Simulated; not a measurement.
A computed series for Eu: response to strain

Start from Eu in the bcc (W type) structure (space group Im-3m, No. 229; a = 4.3885 Å; ferromagnetic; relaxed with 0.1 eV smearing). Axes: x, y, z lie along the cube axes.

Strains are applied to the cell and any free atomic positions relax; under biaxial strain the out-of-plane vector relaxes too; under stress the whole cell relaxes.

Calculations: unnamed code, PBE, PAW, cutoff 420 eV, no spin-orbit coupling.

Notes on the quantities. pressure: mean of the normal stresses, compression positive; energy relative to the base: free energy F.

```tsv
case	pressure	space group	energy relative to the base
base	0.0 GPa	Im-3m (No. 229)	0 meV/atom
biaxial strain −3.91 %, plane normal [110], relaxed out of plane	1.0 GPa	Fmmm (No. 69)	+15 meV/atom
biaxial strain +0.37 %, plane normal [110], relaxed out of plane	-0.1 GPa	Fmmm (No. 69)	+0.1 meV/atom
isotropic strain −4.41 %	2.4 GPa	Im-3m (No. 229)	+36 meV/atom
isotropic strain −3.65 %	(withheld)	Im-3m (No. 229)	(withheld)
isotropic strain −0.63 %	0.3 GPa	Im-3m (No. 229)	+0.7 meV/atom
isotropic strain +2.62 %	-0.9 GPa	Im-3m (No. 229)	+10 meV/atom
uniaxial strain ε_zz = +0.84 %	-0.1 GPa	I4/mmm (No. 139)	+0.1 meV/atom
tensor shear ε_xz = −1.71 %	0.0 GPa	Fmmm (No. 69)	+2.5 meV/atom
uniaxial stress, 1 GPa compression along x	–	I4/mmm (No. 139)	+8.4 meV/atom
```

What belongs in the blanks?


- isotropic strain −3.65 %, pressure: 1.9 GPa
- isotropic strain −3.65 %, energy relative to the base: +24 meV/atom

Other magnetic orders, which the real material may have, were not ruled out. The state of the 4f shell was not checked for lower solutions. Beyond what the load breaks, stability against distortions was not tested.
